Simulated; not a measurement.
Start from a 9-atom supercell of MoS$_{2}$ in the 3R-MoS2 type structure (space group R3m, No. 160; a = 3.175 Å, c = 18.586 Å (hexagonal axes); layered, stacked along the Cartesian z axis) at its relaxed geometry.

Level of theory: r2SCAN+rVV10 (PAW, no SOC), earlier PAW set.

For the base:

* **Pressure**: 0.0 GPa

It is then changed as follows: one S atom is replaced by Pd, atoms relaxed at fixed cell, starting from a slightly rattled geometry.

Task: Estimate the effect on the largest displacement of a host atom from its site in the perfect cell.

Result: The largest displacement of a host atom from its site in the perfect cell is 0.07 Å.

Task: Estimate the effect on the pressure.

Result: The pressure goes from zero to -3.6 GPa.

Task: What happens to the shift of the substituted atom off its lattice site?

Result: The shift of the substituted atom off its lattice site is 0.44 Å.

Other magnetic orders, which the real material may have, were not ruled out. The cell is small, so the values are those of an ordered compound at a high defect concentration; dilute-limit values will differ. Seeded moments were not kept for Pd on a S site. The defect cell is spin-polarised and ends with 0.0 μB.
